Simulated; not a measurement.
## A computed series for K2S: response to strain

Consider K$_{2}$S in the anti-fluorite structure (space group Fm-3m, No. 225; a = 7.336 Å). Axes: x, y, z lie along the cube axes.

Strains are applied to the cell and any free atomic positions relax.

Computed with PBEsol/PAW, no spin-orbit coupling.

Notes on the quantities. energy relative to the base: free energy F.

| uniaxial strain ε_zz (%) | energy relative to the base (meV/atom) |
|---|---|
| 0 | 0.0 |
| 0.5 | 0.1 |
| 1 | 0.4 |
| 1.5 | 0.8 |
| 2 | 1.4 |
| 2.5 | ? |
| 3 | 3.2 |

**Question.** Fit ΔE = Aε² + Bε³ (ε in %) to the rows shown and predict the withheld row.

**Answer.** Least squares on the printed values gives A = 0.357 and B = -0.00068 meV/atom (largest residual 0.0 meV/atom); this predicts 2.2 meV/atom, and the run gives 2.2 meV/atom, in agreement.

Whether these cells are dynamically stable was not tested.
